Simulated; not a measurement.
## Pressure series in Mg2Sn

Start from Mg2Sn in a hypothetical cubic Laves (MgCu2 type) structure (space group Fd-3m, No. 227; a = 8.2382 Å). Real Mg2Sn has the antifluorite structure (Fm-3m) at ambient pressure.

Cell and atoms are relaxed at each pressure.

Level of theory: PBEsol (plane waves to 420 eV, PAW, spin-orbit coupling left out).

Notes on the quantities. enthalpy: H = E + PV relative to the base's energy.

```json
[
 {"case": "base", "lattice parameter a": "823.8 pm", "enthalpy": "–"},
 {"case": "pressure −2 GPa", "lattice parameter a": "838.8 pm", "enthalpy": "-0.30 eV/atom"},
 {"case": "pressure −1 GPa", "lattice parameter a": "830.8 pm", "enthalpy": "-0.15 eV/atom"},
 {"case": "pressure 0.3 GPa", "lattice parameter a": "822.0 pm", "enthalpy": "+0.04 eV/atom"},
 {"case": "pressure 0.7 GPa", "lattice parameter a": "819.4 pm", "enthalpy": "+0.10 eV/atom"},
 {"case": "pressure 1.5 GPa", "lattice parameter a": "814.6 pm", "enthalpy": "+0.21 eV/atom"},
 {"case": "pressure 3 GPa", "lattice parameter a": "806.6 pm", "enthalpy": "+0.42 eV/atom"},
 {"case": "pressure 5 GPa", "lattice parameter a": "797.3 pm", "enthalpy": "+0.69 eV/atom"},
 {"case": "pressure 7.5 GPa", "lattice parameter a": "787.2 pm", "enthalpy": "+1.01 eV/atom"},
 {"case": "pressure 10 GPa", "lattice parameter a": "?", "enthalpy": "+1.33 eV/atom"}
]
```

Task: Complete the table.

Result: 
- pressure 10 GPa, lattice parameter a: 778.6 pm

Load acts through the strain it causes; cell and atoms are relaxed under it. Stability against distortions was not tested. No other phases were tried under pressure.

The program is an electronic-structure code.
